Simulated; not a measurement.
# Step by step: energy of configuration A over configuration B

This concerns the energy of configuration A over configuration B. The value is E(A) − E(B).

A: a layer of C (graphite, P6₃/mmc), 33 atoms, hexagonal cell of 9.86 Å (84.2 Å²), symmetry P3m1 within 0.02 Å, 2.0 Å thick under 16 Å of vacuum, in-plane vectors held at the crystal's; planes from bottom to top: C32 | Rh, its two faces unlike (dipole correction applied); added, foreign or displaced atoms, above the top plane: Rh bound to 4 C at 2.01–2.42 Å; spin state with PBE: net moment 0.6 μB a cell.

B: a layer of C (graphite, P6₃/mmc), 33 atoms, hexagonal cell of 9.86 Å (84.2 Å²), symmetry P6mm within 0.02 Å, 1.8 Å thick under 16 Å of vacuum, in-plane vectors held at the crystal's; planes from bottom to top: C32 | Rh, its two faces unlike (dipole correction applied); added, foreign or displaced atoms, above the top plane: Rh bound to 6 C at 2.29 Å; spin state with PBE: net moment 0.6 μB a cell.

The program with PAW potentials; structures come from PBE+D3(BJ) relaxations, nuclei static, no net charge. The program runs with its default PAW set. Larger cells are relaxed from a start prepared with the learned potential CHGNet, on a coarser mesh till forces fall under 0.03 eV/Å, which some starts already meet. Spin states are those reached from the starting moments, not proven ground states. The energies and moments are from a 3×3×1 k-mesh, and the moments hang on it: the 2×2×1 mesh of the relaxations gives 1.0 μB in both cells. Cell A has symmetry P3m1 within 0.02 Å and got no random move, so less symmetric positions, which may lie lower, weren't tried. Cell B has symmetry P6mm within 0.02 Å and got no random move, so less symmetric positions, which may lie lower, weren't tried.

Total energies of the cells in eV, at zero smearing width. They compare only within one column; the weights balance every element.

```json
[
 {"cell": "A: C(0001) layer with Rh", "atoms": "33", "weight": "+1", "PBE+D3(BJ)": "-14431.73465"},
 {"cell": "B: C(0001) layer with Rh", "atoms": "33", "weight": "−1", "PBE+D3(BJ)": "-14431.95456"}
]
```

PBE+D3(BJ): (-14431.73465) − (-14431.95456) = 0.220 eV.

What follows from the PBE+D3(BJ) value: If A is a true minimum and not a saddle held by its symmetry, which wasn't tested, then with equal degeneracies and no entropy terms the ratio of A to B in equilibrium is exp(−ΔE/k_BT) with ΔE = 0.220 eV: 2.0×10^-4 at 300 K and 0.078 at 1000 K.
